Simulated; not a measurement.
Start from Rh in the fcc (Cu type) structure (space group Fm-3m, No. 225; a = 3.832 Å; relaxed with 0.1 eV smearing). Axes: x, y, z lie along the cube axes.

All numbers come from PBE (PAW, no spin-orbit coupling).

For the base:

```
Property                         Value
-----------------------------  -------
Pressure                       0.0 GPa
Shortest interatomic distance  2.710 Å
```

Modification: biaxial strain +2.00 %, plane normal [001], relaxed out of plane (Cartesian); in-plane vectors clamped, the third vector and the atoms free.

### Question
What happens to the pressure, shortest interatomic distance and ratio −ε⊥/ε∥?

### Answer
The pressure (mean of the normal stresses, compression positive) goes from zero to -5.1 GPa; the shortest interatomic distance rises by 0.0038 Å to 2.713 Å; the ratio −ε⊥/ε∥ is 0.88.

Whether these cells are dynamically stable was not tested. All final runs are without spin polarisation. Rh lies near a magnetic instability that expansion can trigger; it was not tested.
